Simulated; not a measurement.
**What it costs to change the join: bcc Mo (0 0 1) on polar orthorhombic HfO2 (1 0 0)**

Periodic stacks without vacuum, bcc Mo (0 0 1) on polar orthorhombic HfO2 (1 0 0); both interfaces of a cell carry the change. As cut, the substrate ends in O and O planes and the film in Mo and Mo planes. All cells share the in-plane lattice within 0.1 %; atoms, period and the film's lateral shift were relaxed first with the CHGNet potential, then at PBE, once from one start each, so registries can end apart. The unchanged cell is such a single relaxation too: if a lower arrangement of it exists, the changes cost more than shown.

Plane-wave PAW runs of the program, PBE at 420 eV, without spin–orbit coupling or a Hubbard term. The stacks are run without spin polarisation. The cells are models built for this series, cut from the relaxed bulk crystals, not measured interface structures.

| cell | atoms gained or lost | period at the end (Å) | total energy (eV) | energy per guest cation (eV) |
|---|---|---|---|---|
| unchanged | – | 24.16 | -488169.158 | – |
| 1 Mg on Hf sites of the substrate and one O taken out at each interface | −2 Hf, +2 Mg, −2 O | 24.07 | -459431.848 | +1.11 |
| 2 Al on Hf sites of the substrate and one O taken out at each interface | +4 Al, −4 Hf, −2 O | 24.07 | -426289.812 | ? |
| 2 La on Hf sites of the substrate and one O taken out at each interface | −4 Hf, +4 La, −2 O | 24.56 | -449147.969 | -0.35 |

References, each relaxed at the same level, as energy of the whole oxide per cation: Al from corundum, -1392.402 eV; Hf from monoclinic HfO2, -16861.680 eV; La from hexagonal La2O3, -7106.034 eV; Mg from rock-salt MgO, -2494.139 eV.

**Question.** Work out the missing value, for «2 Al on Hf sites of the substrate and one O taken out at each interface», and say where it stands among the rows.

**Answer.** [-426289.812 − (-488169.158) − 4 × (-1392.402) + 4 × (-16861.680)] / 4 = +0.56 eV, number 2 of 3 from the lowest. A positive value means that the change costs energy against the references at 0 K, at PBE.
